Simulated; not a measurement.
SnO$_{2}$ under load (space group P4_2/mnm), r2SCAN, rigid bands. Condition of this run: hydrostatic pressure of -6 GPa (compression positive) (the target of the relaxation). Band gap 1.32 eV, N_c = 2.05e18 cm⁻³ and N_v = 5.19e19 cm⁻³ at 300 K, conductivity masses along x (a = (4.84, 0.00, 0.00) Å; b = (0.00, 4.84, 0.00) Å; c = (0.00, 0.00, 3.23) Å) of 0.216 mₑ (electrons) and 1.50 mₑ (holes). Take k_BT = 0.02585 eV.

Task: Find the intrinsic carrier density and the intrinsic Fermi level.

Result: n_i = √(N_c N_v) exp(−E_g/2k_BT) = 1.03e19 × exp(−25.53) = 8.4e7 cm⁻³. The level lies (k_BT/2) ln(N_v/N_c) = 42 meV from mid-gap (positive towards the conduction band). Each 0.1 eV added to the gap lowers n_i by a factor of 6.9.

Task: What thermal injection velocity √(2k_BT/πm) limits a ballistic channel along the direction named?

Result: 1.16e7 cm/s for electrons and 4.39e6 cm/s for holes, a ratio of √(m_h/m_e) = 2.64, for dilute carriers.

Task: A film of it is 8 nm thick, with its normal along the direction named. Estimate the confinement energies in an infinite well.

Result: ħ²π²/(2m t²) = 0.376 eV·nm²/(m/mₑ × t²) gives 27.2 meV for electrons and 3.92 meV for holes, so the gap would widen to about 1.35 eV. Finite barriers and nonparabolic bands lower this, and with several valleys or bands the heaviest mass along the normal sets the lowest level, not this average.

Rigid bands with the computed gap, which r2SCAN puts far too low in SnO$_{2}$, so the true n_i is many orders of magnitude smaller; masses take one relaxation time for all states. Spin-orbit coupling is left out; where it splits the top of the valence band, N_v and the p-type Seebeck coefficient come out somewhat high without it. Geometry: cell and atoms relaxed with PBEsol.
